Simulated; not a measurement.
A structure of (Ge)3/(HgS)3 zinc blende (110) superlattice on Ge (HgS held in this type, which need not be the stable form) (the substrate's cell is 0.3 % off cubic on its mesh, so the two in-plane strains differ) off equilibrium:

```
CELL_PARAMETERS angstrom
      4.07765     0.00000     0.00000
      0.00000     5.75065     0.00000
      0.00000     0.00000    12.68424
ATOMIC_POSITIONS crystal
  Ge 0.00000 0.00000 0.00000
  Ge 0.50000 0.25000 0.00000
  Ge 0.50000 0.50000 0.16074
  Ge 0.00000 0.75000 0.16074
  Ge 0.00000 0.00000 0.32147
  Ge 0.50000 0.25000 0.32147
  Hg 0.50000 0.50000 0.48814
  S  0.00000 0.75000 0.48814
  Hg 0.00000 0.00000 0.66074
  S  0.50000 0.25000 0.66074
  Hg 0.50000 0.50000 0.83333
  S  0.00000 0.75000 0.83333
```

Calculation: PBE (plane waves to 420 eV, PAW). Spin–orbit coupling is left out. Its k-point mesh 8×6×3, Fermi–Dirac width 0.01 eV.

Problem. What forces act on the atoms (eV/Å, in the order given), and what is the pressure?

Solution. 
```
atom     Fx      Fy      Fz
----  -----  ------  ------
Ge1   0.000  -0.078  -0.374
Ge2   0.000  -0.248  -0.280
Ge3   0.000  -0.467   0.000
Ge4   0.000  -0.542   0.000
Ge5   0.000  -0.078   0.374
Ge6   0.000  -0.248   0.280
Hg7   0.000  -0.877  -0.213
S8    0.000   1.459  -0.483
Hg9   0.000  -0.117   0.000
S10   0.000   0.613   0.000
Hg11  0.000  -0.877   0.213
S12   0.000   1.459   0.483
```

Pressure: 2.18 GPa.
